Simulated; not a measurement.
We look at the strain energy of GaN, cell A over cell B. The value is E(A) − E(B), in meV per atom.

A: GaN (wurtzite, P6₃mc), 4 atoms in the cell, strained: lattice held at the given values, k-point mesh 11×11×6 on the run's own vectors.
```
CELL_PARAMETERS angstrom
      3.06137     0.00000     0.00000
     -1.53069     2.65123     0.00000
      0.00000     0.00000     5.29621
ATOMIC_POSITIONS crystal
  Ga 0.66667 0.33333 0.50478
  Ga 0.33333 0.66667 0.00478
  N  0.66667 0.33333 0.87022
  N  0.33333 0.66667 0.37022
```

B: GaN (wurtzite, P6₃mc), 4 atoms in the cell, strained: lattice held at the given values, k-point mesh 11×11×6 on the run's own vectors.
```yaml
crystal:
  lattice:
    - [3.18893, 0.00000, 0.00000]
    - [-1.59446, 2.76169, 0.00000]
    - [0.00000, 0.00000, 5.19236]
  atoms:
    - { symbol: Ga, position: [0.66667, 0.33333, 0.49908] }
    - { symbol: Ga, position: [0.33333, 0.66667, 0.99908] }
    - { symbol: N, position: [0.66667, 0.33333, 0.87592] }
    - { symbol: N, position: [0.33333, 0.66667, 0.37592] }
```

Computed with an electronic-structure code (plane waves, PAW), the program's default PAW set, cutoff 420 eV, 500 eV for r2SCAN. The structures are at rest with PBE, within the held lattices; other levels are single points on them. HSE06 runs on coarser k-point meshes, mended by the PBE difference between the two meshes. Neutral cells; Fermi-Dirac smearing of at most 0.05 eV in the solids, energies taken to zero width. The lattices are those relaxed with PBE or held as stated, so at other levels the solids can be strained, which adds to the spread. A dispersion term (D3(BJ), or D4 for r2SCAN) was computed beside these levels and is taken off wherever the name lacks it. No zero-point or thermal terms.

Q: Give the value at the level PBE.

A: 75 meV/atom for A less B, so GaN (wurtzite, P6₃mc) (B) lies lower.

Q: What do the other levels give, and how wide is the spread?

A: 
```tsv
Functional	value (meV/atom)	less PBE
r2SCAN	51	-24
HSE06	52	-23
```

The levels span 24 meV/atom, from r2SCAN (51) to PBE (75).

The program is a code for electronic structure.
